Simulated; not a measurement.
Step 3 of the relaxation of Er on the Al site in corundum, charge 0: positions (Å) and forces (eV/Å). Computed with PBE, PAW (plane waves to 420 eV). 2×2×2 Γ-centred k-points, spin-polarised from a moment of 3 μB. The relaxation began from host sites, with small random moves.

```
120
Lattice="9.6175 0.0000 0.0000 -4.8088 8.3290 0.0000 0.0000 0.0000 13.1251" Properties=species:S:1:pos:R:3:forces:R:3 pbc="T T T"
Er     0.0042    -0.0055     1.6712   -0.0138    0.1246    0.6242
Al     0.0090     0.0038     4.6085   -0.2346    0.0312   -0.0035
Al    -0.0034    -0.0013     8.5142    0.1084    0.0372   -0.2469
Al    -0.0037     0.0072    11.1930    0.1998   -0.0271   -0.2371
Al     0.0050     2.8506     0.2210   -0.1835    0.0945   -0.0774
Al    -0.0133     2.7917     4.1541   -0.1105   -0.1968   -0.0212
Al     0.0038     2.7741     6.8172   -0.0782   -0.0477   -0.0183
Al     0.0164     2.7771    10.6786    0.0665    0.0912   -0.0799
Al     2.4464     1.4468     2.4634    0.0069   -0.1589    0.1489
Al     2.4039     1.3860     6.3144   -0.0928   -0.0208    0.0414
Al     2.4042     1.3929     8.9901    0.0386   -0.0592    0.0248
Al     2.4200     1.4441    12.8708    0.1171   -0.0889   -0.1123
O     -0.8159     1.3135     3.3680    0.0947   -0.0340   -0.1402
O     -1.6607     2.8818     9.8476    0.0616   -0.0477    0.0487
O     -0.7246     1.4853    12.0740   -0.1146   -0.0426    0.0858
O     -1.4774     2.7970     5.4962   -0.0529    0.0571    0.0577
O      1.5329     0.0566     3.3678    0.1425   -0.0210   -0.1157
O      0.7421     1.2732     9.8496   -0.0982   -0.0239    0.0781
O      0.7265     1.5071     5.4888    0.1363    0.0850    0.0304
O     -0.7326     4.0554    12.0198    0.0493   -0.0148    0.0301
O      1.6657     0.1137     7.6675    0.0329    0.0214    0.0243
O      1.0768     1.6385     1.0513    0.1211    0.2360   -0.0918
O      1.4849     2.8043    11.9817   -0.0652    0.0249    0.0289
O      0.7365     4.0553     5.4822    0.0099    0.0054   -0.0458
O      3.1152     0.1174     1.1062   -0.0187   -0.0324   -0.0075
O      1.6703     2.6627     7.6623    0.0079    0.0285    0.0051
O      3.3232    -0.0015     9.8500    0.0105   -0.0452    0.0195
O      1.6624     2.9140     3.3029    0.0867   -0.0308   -0.0626
O      3.8761     1.3918     7.6658    0.0014   -0.0448   -0.0259
O      3.1954     2.7084     1.1116   -0.0610    0.0243    0.0236
Al    -2.3951     4.1600     1.9394   -0.0310   -0.1965    0.0975
Al    -2.4084     4.1738     4.6294    0.0754   -0.1168    0.0487
Al    -2.4008     4.1634     8.4900   -0.0063    0.0130   -0.0162
Al    -2.3959     4.1536    11.1571   -0.0686   -0.1107    0.0315
Al    -2.3377     6.9102     0.2257   -0.0051   -0.0008   -0.2203
Al    -2.3981     6.9469     4.1505   -0.0595    0.0980    0.0302
Al    -2.4024     6.9460     6.8161   -0.0694    0.0008    0.0178
Al    -2.4130     6.9208    10.6725    0.0387    0.0591    0.0133
Al    -0.0054     5.5635     2.4402    0.0575   -0.1924    0.0563
Al    -0.0028     5.5500     6.3178    0.0463    0.0537    0.0298
Al     0.0043     5.5542     8.9884   -0.0318   -0.0286   -0.0475
Al    -0.0009     5.5569    12.8799   -0.0048   -0.0992   -0.0864
O     -3.1260     5.4331     3.2990    0.0096    0.0241   -0.0344
O     -4.0774     7.0538     9.8500   -0.0535    0.0350    0.0717
O     -3.1268     5.6459    11.9782    0.0589    0.0144    0.0146
O     -3.8677     6.9511     5.4842    0.0463   -0.1528    0.0649
O     -0.9287     4.1677     3.2887    0.0038    0.1366   -0.0961
O     -1.6611     5.4309     9.8296   -0.0087    0.0300    0.0069
O     -1.6664     5.6668     5.4803   -0.0004    0.0225   -0.0513
O     -3.1628     8.2215    12.0738   -0.0056    0.0212    0.1319
O     -0.7311     4.2761     7.6611   -0.0067    0.0054   -0.0010
O     -1.4478     5.5220     1.0830   -0.0165    0.0729   -0.0068
O     -0.9372     6.9341    12.0168    0.0437    0.0158    0.0911
O     -1.6482     8.2121     5.5023    0.0237    0.0211   -0.0373
O      0.7528     4.3133     1.0792    0.0425    0.0990    0.0637
O     -0.7372     6.8244     7.6622    0.0198    0.0298   -0.0040
O      0.9371     4.1719     9.8300   -0.0143    0.0067    0.0406
O     -0.7380     7.0560     3.2905   -0.0247   -0.0418   -0.0883
O      1.4716     5.5556     7.6617    0.0231   -0.0235    0.0314
O      0.6950     6.8268     1.0793    0.0319    0.0309    0.0280
Al     4.8007    -0.0019     1.9461   -0.0784    0.1487    0.0280
Al     4.8087    -0.0038     4.6319    0.0903    0.0717    0.0957
Al     4.8111    -0.0014     8.4922   -0.0498    0.0233    0.0049
Al     4.7989    -0.0033    11.1603   -0.1985    0.1195   -0.0844
Al     4.8034     2.7778     0.2544    0.1448   -0.0341   -0.1107
Al     4.8064     2.7791     4.1526    0.1069   -0.0548    0.0112
Al     4.8083     2.7757     6.8175    0.0298    0.0011    0.0415
Al     4.8035     2.7764    10.6802    0.1033   -0.0425    0.0378
Al     7.1528     1.3970     2.4659    0.0617    0.2557    0.1493
Al     7.2148     1.3904     6.3204    0.1564   -0.0875   -0.1452
Al     7.2124     1.3852     8.9948   -0.0585    0.1291   -0.0755
Al     7.1575     1.3731    12.8669   -0.0044    0.3053    0.0587
O      4.0837     1.2798     3.3025    0.0183    0.0292   -0.0003
O      3.1452     2.8959     9.8343   -0.0193    0.0387   -0.0249
O      4.0658     1.5034    12.0184    0.0377   -0.0125    0.0360
O      3.3371     2.7767     5.4831   -0.0189   -0.0126   -0.0392
O      6.2673    -0.0079     3.3036   -0.0979   -0.0290   -0.0802
O      5.5355     1.2776     9.8339    0.0585   -0.0524   -0.0255
O      5.5472     1.5026     5.4805   -0.0430    0.0042   -0.0053
O      4.0789     4.0492    12.0182   -0.0603    0.1027    0.0155
O      6.4806     0.1126     7.6574   -0.0426    0.0029    0.1124
O      5.6783     1.4195     1.1070   -0.0554   -0.1168    0.0336
O      6.2854     2.7689    12.0198   -0.0654    0.0467   -0.0420
O      5.5448     4.0528     5.4800   -0.0522    0.0316    0.0192
O      7.6631     0.1230     1.0580   -0.3125   -0.2260   -0.2824
O      6.4770     2.6595     7.6628    0.0089    0.0225    0.0132
O      8.1520     0.0094     9.8476   -0.0186   -0.0900    0.1376
O      6.4661     2.9031     3.2993   -0.0527   -0.0067    0.0047
O      8.6875     1.3871     7.6649   -0.0374    0.0063    0.0986
O      7.9640     2.6486     1.1060    0.0315   -0.0880   -0.0838
Al     2.4059     4.1794     1.9485   -0.0164    0.0537   -0.0046
Al     2.3989     4.1611     4.6290    0.0230    0.0856    0.1589
Al     2.4065     4.1663     8.4948   -0.0201   -0.0233   -0.0460
Al     2.4118     4.1819    11.1602    0.0087   -0.0772   -0.0281
Al     2.3479     6.9043     0.2220   -0.1201   -0.0592   -0.0036
Al     2.3978     6.9265     4.1541    0.2742    0.1421    0.0413
Al     2.4074     6.9374     6.8206    0.0728    0.0853   -0.1346
Al     2.4054     6.9638    10.6839   -0.2197   -0.1361   -0.1603
Al     4.8264     5.4922     2.4652   -0.0573    0.0062    0.1163
Al     4.8093     5.5540     6.3192   -0.0064    0.1377   -0.0394
Al     4.8133     5.5512     8.9992    0.0111   -0.0413   -0.1257
Al     4.8470     5.5103    12.8655   -0.0317   -0.1259    0.0119
O      1.6629     5.4450     3.2865   -0.0289    0.0056   -0.0666
O      0.7292     7.0552     9.8309    0.1035   -0.0073    0.0576
O      1.6606     5.6698    12.0226    0.1085    0.0642    0.0099
O      0.9335     6.9408     5.4798   -0.0868   -0.0545   -0.0017
O      3.8710     4.1536     3.3052   -0.0272   -0.0278   -0.0265
O      3.1453     5.4501     9.8488   -0.0063    0.1117    0.1143
O      3.1278     5.6561     5.4996   -0.0090   -0.1478   -0.0269
O      1.6405     8.2128    11.9797    0.1013   -0.0611    0.0807
O      4.0789     4.2792     7.6648   -0.0445   -0.0007    0.0104
O      3.3505     5.5742     1.1104   -0.0181    0.0773   -0.1153
O      3.8826     6.9592    12.0753    0.0766   -0.0240    0.0613
O      3.1490     8.2095     5.4844   -0.1616    0.0000    0.0912
O      5.5509     4.2105     1.1054    0.0350   -0.0045    0.0311
O      4.0748     6.8281     7.6649    0.0116   -0.0253    0.1166
O      5.7462     4.1545     9.8335   -0.0280    0.0483   -0.0144
O      4.0833     6.9766     3.3628   -0.0438   -0.0867   -0.0768
O      6.2833     5.5557     7.6593   -0.0002   -0.0324    0.0502
O      5.6867     6.5713     1.0481    0.2353   -0.1205   -0.1404
```

The cell's energy here lies 0.052 eV above the relaxed end, reached after 6 steps.
